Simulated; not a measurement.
In a bare wurtzite AlN nanowire along [0001], 108 atoms a period, the lowest empty band has its minimum at Γ and lies 0.015 eV higher 0.0389 Å⁻¹ away along the axis.

These are PBE (plane waves to 420 eV, PAW) values and carry that method's errors. Mesh 1×1×6. No spin polarisation, so a magnetic state wasn't tested. Isolated but for its images some 11 Å away. An idealised model, cut from the bulk lattice. Only distortions within the start's symmetry and period were free.

Q: Estimate the electron mass along the axis.

A: For a parabola ΔE = ħ²Δk²/2m, and ħ²/2mₑ = 3.810 eV Å². So m/mₑ = 3.810 × 0.0389²/0.015 = 0.38. The curvature over a step a third as long gives 0.39; the band is close to a parabola here.
